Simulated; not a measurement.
Br on the 1x1 (110) surface of bcc Mo, one in a 1x1 cell, energies for each (7.1 Å²). This is a full, crowded layer with Br atoms only 2.7 Å apart: their repulsion is in the energies, which are not those of a lone Br on Mo. Energies are against ½ Br2(g), without zero-point or thermal terms; each row is named by its start.

Calculation: PBE (plane waves to 420 eV, PAW).

Slab: 4 Mo atoms (one a layer), 6.5 Å thick at the start under the adsorbate (thin: gaps and levels are the slab's own); k 12x12x1, smearing 0.1 eV, dipole-corrected; 2 atoms held, the rest relaxed; each run with such symmetry as its start has; no spin, no spin-orbit, no U, no dispersion correction.

A negative adsorption energy means that the adsorbate is more stable on the surface than in its reference. Heights count from the host atoms within 0.3 Å of the top one.

```json
[
 {"starting site": "top Mo", "E_ads (eV)": "-0.34", "height (Å)": "2.60", "nearest host atom (Å)": "Mo 2.60", "bonded to": "Mo", "Δ work function (eV)": "-0.49", "lateral drift (Å)": "0.0"},
 {"starting site": "hollow Mo-Mo-Mo", "E_ads (eV)": "[?]", "height (Å)": "2.09", "nearest host atom (Å)": "Mo 2.59", "bonded to": "3 Mo", "Δ work function (eV)": "-0.96", "lateral drift (Å)": "0.1"},
 {"starting site": "bridge Mo-Mo (span 2.7 Å)", "E_ads (eV)": "-0.25", "height (Å)": "2.26", "nearest host atom (Å)": "Mo 2.65", "bonded to": "2 Mo", "Δ work function (eV)": "[?]", "lateral drift (Å)": "0.0"},
 {"starting site": "bridge Mo-Mo (span 3.2 Å)", "E_ads (eV)": "[?]", "height (Å)": "2.49", "nearest host atom (Å)": "Mo 2.95", "bonded to": "2 Mo", "Δ work function (eV)": "[?]", "lateral drift (Å)": "0.0"}
]
```

Task: Some entries are withheld; supply them.

Result: 
- hollow Mo-Mo-Mo, E_ads (eV): -0.21
- bridge Mo-Mo (span 2.7 Å), Δ work function (eV): -0.82
- bridge Mo-Mo (span 3.2 Å), E_ads (eV): 0.11
- bridge Mo-Mo (span 3.2 Å), Δ work function (eV): -0.50
